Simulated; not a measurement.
Amorphous B₃₀O₄₅, 75 atoms at 1.99 g/cm³, one PBE-relaxed geometry, zone centre. Methods: PBE-D3(BJ), scalar-relativistic without spin-orbit coupling; r2SCAN, scalar-relativistic without spin-orbit coupling; HSE06-D3(BJ), scalar-relativistic without spin-orbit coupling. Plane waves to 420 eV (r2SCAN 500 eV); exact exchange is cut at the cell's faces. All rungs ran without spin polarisation.

It comes from a melt-quench run on a machine-learned potential (CHGNet), relaxed afterwards by DFT. O atoms were pushed apart under 1.9 Å during the dynamics, to hinder bonds among them. The hot cell started wider than the set density and was brought back towards it in steps. It is the lowest in DFT energy of 2 quenches. It is a model cell: composition and starting density were chosen by hand, and all elements were melted together. The geometry includes D3(BJ) dispersion. Its density started from a set value of 2.08 and ended at 1.99 g/cm³. The simulated quench (nominally 81 K/ps over its main leg) is rapid and tends to freeze in more defects than a deposited or slowly cooled glass has. A cell of this size samples the disorder only roughly. The volume was free in the relaxation, at fixed shape. Stress components on the final sampling reach 2.1 GPa.

The relaxation ran on the zone centre alone. At PBE the gap is 5.88 eV on a 2×2×2 Γ-centred mesh, and the spacing at the zone centre alone 6.00 eV.

### Question
What zone-centre spacing does r2SCAN give, roughly?

### Answer
6.73 eV (+0.73 eV against PBE).

### Question
What zone-centre spacing does HSE06 give, roughly?

### Answer
7.92 eV (+1.92 eV against PBE).

The highest filled and the lowest empty state spread over these numbers of atoms (participation numbers): PBE: 15.3 and 28.4; r2SCAN: 14.2 and 65.5; HSE06: 22.1 and 60.4.
